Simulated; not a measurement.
Response to strain in ZnCu2GeS4

Base system: ZnCu2GeS4 (space group I-4, No. 82; a = 5.267 Å, c = 10.485 Å). Axes: x, y, z lie along a, b, c of the conventional cell.

Strains are applied to the cell and any free atomic positions relax; under biaxial strain the out-of-plane vector relaxes too; under stress the whole cell relaxes.

All numbers come from DFT with PBEsol, PAW potentials and a 420 eV plane-wave cutoff, without spin-orbit coupling.

Notes on the quantities. energy relative to the base: free energy F; pressure: mean of the normal stresses, compression positive.

| change | shortest interatomic distance | band gap | width of the top valence band | energy relative to the base | pressure |
|---|---|---|---|---|---|
| base | 2.256 Å | 0.60 eV | 0.99 eV | 0 meV/atom | 0.00 GPa |
| biaxial strain −3.99 %, plane normal [001], relaxed out of plane | 2.237 Å | 0.66 eV | 0.97 eV | +20 meV/atom | 2.99 GPa |
| biaxial strain +0.39 %, plane normal [001], relaxed out of plane | 2.258 Å | 0.58 eV | 1.00 eV | +0.2 meV/atom | -0.25 GPa |
| biaxial strain +4.74 %, plane normal [001], relaxed out of plane | 2.282 Å | 0.40 eV | 0.98 eV | +23 meV/atom | -2.73 GPa |
| isotropic strain +1.86 % | 2.299 Å | 0.38 eV | 0.87 eV | +14 meV/atom | -4.15 GPa |
| uniaxial strain ε_yy = −4.30 % | 2.222 Å | 0.77 eV | – | +13 meV/atom | 4.13 GPa |
| uniaxial stress, 0.5 GPa tension along z | 2.257 Å | 0.60 eV | 0.96 eV | +0.2 meV/atom | – |

Gaps are read on the SCF mesh and a high-symmetry path. Stability under load was not tested beyond the relaxation. All final runs are without spin polarisation.
